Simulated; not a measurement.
Lattice constant a of rock-salt alkali halides: PBEsol against PBE

unnamed code (plane waves, PAW); cells keep the symmetry of their structure type. The program is a plane-wave DFT code; potentials: the later of its two PAW sets. Static lattice, each level relaxed to under 0.1 GPa.

Here x stands for PBE a and y for PBEsol less PBE.

```csv
solid,PBE a (Å),PBEsol less PBE (Å)
NaF,4.701,-0.072
LiCl,5.150,-0.086
KF,5.421,-0.114
NaCl,5.696,-0.094
KCl,6.382,-0.138
RbBr,7.018,-0.174
KI,7.182,?
```

Taking a straight line for y over the 6 complete rows: With u = x - 5.7, the rows have u = -0.9990, -0.5500, -0.2790, -0.0040, 0.6820, 1.3180. Means: u 0.028000, y -0.1130. About the means, the sum of products is -0.15305 and the sum of squares of u is 3.5759; the slope is their ratio. Least squares gives y = -0.1118 - 0.04280·u. Residuals (row less fit): -0.0030, 0.0023, -0.0141, 0.0176, 0.0030, -0.0058; standard error 0.0119 (degrees of freedom: 4). The slope is -0.0428 with a standard error of 0.0063.

### Question
Estimate the missing y (x = 7.182); what did the run itself give?

### Answer
u = 1.4820, so y = -0.1118 - 0.04280 × 1.4820 = -0.1752 Å. The calculation gives -0.175 Å, which the fit meets to the printed digits. The row lies outside the fitted rows, so this is an extrapolation. From the scatter of the fitted rows alone, a prediction at this place has a standard error of 0.0158 Å, so the miss is 0.0 times that.

The rows are a random draw from the solids of this series computed here; series whose standard error about the line passes 12 to 30 % of the range of y, or with no trend, aren't shown in this form.
